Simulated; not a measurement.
A geometry from early in the relaxation of a constructed model of the (100) surface of fcc Ir, a pseudomorphic layer of Mo in the host's stacking (bottom of the slab: a bare face, its two planes held).

```
CELL_PARAMETERS angstrom
      2.73720     0.00000     0.00000
      0.00000     2.73720     0.00000
      0.00000     0.00000    28.50000
ATOMIC_POSITIONS crystal
  Ir 0.50000 0.50000 0.28841
  Ir 0.00000 0.00000 0.35632
  Ir 0.50000 0.50000 0.42424
  Ir 0.00000 0.00000 0.49215
  Ir 0.50000 0.50000 0.56006
  Ir 0.00000 0.00000 0.62797
  Mo 0.50000 0.50000 0.71159
```

Set-up: 7 atoms, 12.1 Å thick at the start; mesh 14x14x1; 0.1 eV smearing; dipole correction on; one frame; symmetry of the start imposed; no spin, no spin-orbit, no U.

Q: Which of the free atoms feel forces over three tenths of the largest with PBE, and what are they? Held atoms (counted from 1): 1, 2.

A: 

```
atom  Fx (eV/Å)    Fy     Fz
----  ---------  ----  -----
Mo7        0.00  0.00  -2.11
Ir6        0.00  0.00   1.62
```
